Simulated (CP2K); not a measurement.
# Convergence study of shifted k-point meshes for BP (R3m, 2 atoms in the cell)

```
CELL_PARAMETERS angstrom
      3.22632     0.00000     0.00000
      1.61316     2.79407     0.00000
      1.61316     0.93136     2.63428
ATOMIC_POSITIONS crystal
  B  0.00633 0.00633 0.00633
  P  0.25000 0.25000 0.25000
```

Computed with PBE, GPW, DZVP-MOLOPT-PBE-GTH basis, GTH-PBE potentials (POTENTIAL_UZH) run with CP2K 2026.2.

Base settings: CUTOFF = 400 Ry; REL_CUTOFF = 40 Ry; SMEAR/METHOD = FERMI_DIRAC; ELECTRONIC_TEMPERATURE = 580.23 K; KPOINTS/SCHEME = MONKHORST-PACK 4 4 4; GAMMA_CENTERED = T; XC_FUNCTIONAL = PBE; B/BASIS_SET = DZVP-MOLOPT-PBE-GTH-q3; B/POTENTIAL = GTH-PBE-q3; P/BASIS_SET = DZVP-MOLOPT-PBE-GTH-q5.

In this ladder: GAMMA_CENTERED = default.

Shifted meshes do not hold Γ, so a gap read on them misses any band edge there.

Only quantities that move along the ladder and can be compared are tabulated.

The starting cell has typed, rounded lattice constants, without a prior relaxation at this level. Its lattice was rescaled by up to half a per cent. One atom was moved a little off its site on purpose. Values carry the incompleteness of an atom-centred basis. In the base run, forces exceed 1 eV/Å.

| KPOINTS/SCHEME | free energy less the last step's (meV/atom) | pressure (GPa) | largest difference of a force vector from the last step's (eV/Å) | gap on the mesh (eV) |
|---|---|---|---|---|
| MONKHORST-PACK 2 2 2 | 72.71 | -0.69 | 0.036 | 3.789 |
| MACDONALD 3 3 3 0.1666666667 0.1666666667 0.1666666667 | 8.20 | -1.47 | 0.051 | 2.696 |
| MONKHORST-PACK 4 4 4 | 1.77 | -1.61 | 0.031 | 2.233 |
| MACDONALD 5 5 5 0.1 0.1 0.1 | 0.61 | -1.64 | 0.015 | 1.947 |
| MONKHORST-PACK 6 6 6 | 0.26 | -1.65 | 0.008 | 1.774 |
| MACDONALD 7 7 7 0.07142857143 0.07142857143 0.07142857143 | 0.12 | -1.65 | 0.004 | 1.646 |
| MONKHORST-PACK 8 8 8 | 0.05 | -1.65 | 0.002 | 1.506 |
| MACDONALD 9 9 9 0.05555555556 0.05555555556 0.05555555556 | 0.02 | -1.65 | 0.001 | 1.471 |
| MONKHORST-PACK 10 10 10 | 0.01 | -1.65 | 0.000 | 1.395 |
| MACDONALD 11 11 11 0.04545454545 0.04545454545 0.04545454545 | 0.01 | -1.65 | 0.000 | 1.340 |
| MONKHORST-PACK 12 12 12 | 0.00 | -1.65 | 0.000 | 1.329 |
| MACDONALD 13 13 13 0.03846153846 0.03846153846 0.03846153846 | 0.00 | -1.65 | 0.000 | 1.279 |
| MACDONALD 15 15 15 0.03333333333 0.03333333333 0.03333333333 | 0.00 | -1.65 | 0.000 | 1.249 |
| MONKHORST-PACK 16 16 16 | 0.00 | -1.65 | 0.000 | 1.229 |

Coarsest KPOINTS/SCHEME that holds the pressure within 0.5 GPa of the last step, with all finer ones: MACDONALD 3 3 3 0.1666666667 0.1666666667 0.1666666667; the step before is off by 0.96 GPa.

Coarsest KPOINTS/SCHEME that holds the free energy within 5 meV/atom of the last step, with all finer ones: MONKHORST-PACK 4 4 4; the step before is off by 8.2 meV/atom.

Coarsest KPOINTS/SCHEME that holds the forces within 0.01 eV/Å of the last step, with all finer ones: MONKHORST-PACK 6 6 6; the step before is off by 0.015 eV/Å.
